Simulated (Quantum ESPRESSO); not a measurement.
**A series of runs on AlN (P6_3mc, 8 atoms in the cell)**

```xyz
8
Lattice="3.0998 0.0000 0.0000 -1.5499 2.6845 0.0000 0.0000 0.0000 10.1479" Properties=species:S:1:pos:R:3 pbc="T T T"
Al     0.0000     0.0000     0.0000
Al     0.0000     0.0000     5.0740
Al     1.5499     0.8948     7.6128
Al     0.0000     1.7897     2.5388
N      0.0000     0.0000     8.2417
N      0.0000     0.0000     3.1678
N      1.5499     0.8948     5.7162
N      0.0000     1.7897     0.6423
```

Base run A: Quantum ESPRESSO with PBE, PseudoDojo standard norm-conserving (PBE) pseudopotentials, self-consistent single point.

Its settings: ecutwfc = 85 Ry; occupations = smearing; smearing = gaussian; degauss = 0.0036749 Ry; potentials = {Al: Al.upf, N: N.upf}; K_POINTS = automatic 6 6 2 0 0 0; conv_thr = 1e-09 Ry.

The starting cell was generated: these elements placed on a structure prototype, without a prior relaxation; it need not be a known phase or ordering of this composition. Its lattice was rescaled by a random factor within 2.5 % of one.

ΔF is the free energy per atom less that of run A. 

Run A gave: pressure (GPa) 1.65; largest force (eV/Å) 0.279; gap on the mesh (eV) 4.025; k-points 14.

Runs:
- B: K_POINTS = automatic 3 3 1 0 0 0
- C: K_POINTS = automatic 3 3 1 1 1 1
- D: K_POINTS = automatic 4 4 1 0 0 0
- E: K_POINTS = automatic 4 4 1 1 1 1
- F: K_POINTS = automatic 5 5 2 0 0 0
- G: K_POINTS = automatic 5 5 2 1 1 1
- H: K_POINTS = automatic 6 6 2 1 1 1
- I: K_POINTS = automatic 6 6 2 0 0 1

Q: What does run C change against A?

A: The free energy drops by 19.2 meV/atom, the pressure stays near 1.58 GPa while the zz stress (positive for compression) goes from -0.04 to 0.28 GPa, the largest force hardly changes (0.279 to 0.282 eV/Å) and the gap on the mesh goes from 4.025 to 4.828 eV.

Q: What does run H change against A?

A: The free energy is nearly the same (within 1 meV/atom), the pressure moves little (1.65 to 1.66 GPa), the largest force hardly changes (0.279 to 0.278 eV/Å) and the gap on the mesh goes from 4.025 to 4.505 eV.

Q: What does run E change against A?

A: The free energy drops by 6.1 meV/atom, the pressure moves little (1.65 to 1.66 GPa), the largest force goes from 0.279 to 0.300 eV/Å and the gap on the mesh goes from 4.025 to 5.195 eV.

| run | ΔF (meV/atom) | pressure (GPa) | largest force (eV/Å) | gap on the mesh (eV) | k-points |
|---|---|---|---|---|---|
| A | 0.00 | 1.65 | 0.279 | 4.025 | 14 |
| B | 51.5 | 1.76 | 0.333 | 4.099 | 3 |
| C | -19.2 | 1.58 | 0.282 | 4.828 | 4 |
| D | 12.0 | 1.63 | 0.271 | 4.012 | 4 |
| E | -6.1 | 1.66 | 0.300 | 5.195 | 6 |
| F | 1.39 | 1.65 | 0.283 | 4.121 | 10 |
| G | -1.06 | 1.66 | 0.276 | 4.272 | 9 |
| H | -0.60 | 1.66 | 0.278 | 4.505 | 12 |
| I | -0.05 | 1.66 | 0.280 | 4.240 | 7 |
